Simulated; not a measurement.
The parent structure is K in the bcc (W type) structure (space group Im-3m, No. 229; a = 5.2124 Å).

The other end (x = 1) is Cs in the bcc (W type) structure (space group Im-3m, No. 229): 108.14 Å³/atom, gap zero.

All numbers come from Kohn–Sham DFT with the PBEsol functional, run with PAW and 420 eV plane waves, spin-orbit coupling left out, earlier PAW set.

For the base:

```
Item                Value
---------------  --------
Volume per atom  70.81 Å³
Band gap             zero
```

Now apply this change: Cs replaces 25.0 % of the K, ordered in a cell of 4 atoms (starting symmetry Cmmm) and fully relaxed.

Starting cell:

```
CsK3
1.0
   -2.71599     2.71599    -2.71599
    2.71599    -2.71599    -2.71599
  -10.86396   -10.86396     0.00000
Cs K
1 3
Direct
  0.00000   0.00000   0.00000
  0.50000   0.50000   0.75000
  0.00000   0.00000   0.50000
  0.50000   0.50000   0.25000
```

Problem. How does this affect the volume per atom?

Solution. The volume per atom rises by 8.76 Å³ (70.81 Å³ → 79.57 Å³).

Problem. Estimate the effect on the band gap.

Solution. The band gap is still zero.

These are small ordered cells, not random alloys; other orderings at the same x differ. Stability against distortions was not tested. All final runs are without spin polarisation. Under x(Cs) = 0.25, 4 atoms, Cmmm the cell changed shape so far that it is another structure.
